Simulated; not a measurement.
A. zinc blende GaP
B. ZnS (zinc blende, F-43m)
C. CaO in the rock salt structure
D. NaI in the rock salt structure

Unless called populations, κ holds the coherence term between modes besides the Boltzmann populations.

Question: Rank these crystals by direction-averaged lattice thermal conductivity at 300 K, highest first (the phonon Boltzmann equation with three-phonon and isotope scattering, PBEsol density-functional theory (plane waves, PAW)).

Answer: A (130 W/(m K)), B (54 W/(m K)), C (26 W/(m K)), D (2.4 W/(m K))

 Spin-orbit coupling is not included.

The result is for a perfect infinite crystal and omits four-phonon processes.

The PAW data sets were generated under PBE and serve the other functionals too.

The program is an electronic-structure code.
